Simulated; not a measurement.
SrSnO₃ (I4/mcm, No. 140, 10 atoms in the cell; start mp-12867; a measured phase of this formula has another space group), treated with PBE-D3(BJ) (plane waves, PAW).

Settings: plane-wave cutoff 500 eV, 10×10×10 k mesh, Fermi–Dirac smearing 0.05 eV, scalar-relativistic PAW data made under PBE.

Cell (relaxed at this level):

Space group I4/mcm (No. 140); a = 5.6921 Å, b = 5.6921 Å, c = 8.2931 Å, α = 90.00°, β = 90.00°, γ = 90.00°

```json
[
 {"atom": "Sr", "site": "4b", "symmetry": "-42m", "x": "0.0000", "y": "0.5000", "z": "0.2500"},
 {"atom": "Sn", "site": "4c", "symmetry": "4/m..", "x": "0.0000", "y": "0.0000", "z": "0.0000"},
 {"atom": "O", "site": "8h", "symmetry": "m.2m", "x": "0.3079", "y": "0.1921", "z": "0.0000"},
 {"atom": "O", "site": "4a", "symmetry": "422", "x": "0.0000", "y": "0.0000", "z": "0.2500"}
]
```
(The calculation used a cell of 10 atoms; values per cell refer to that cell.)

Question: What does this level give for the band gap?

Answer: 
* **band gap**: 1.79 eV (on the SCF k mesh)

Note: the relaxation could not lower the start's symmetry, so the cell can be a saddle point above a distorted one.

Spin–orbit coupling is not included.

Computed values are for the static lattice.

It cost roughly 3 core-minutes of CPU time.

A start named mp-… is a Materials Project structure, which need not be a measured phase.
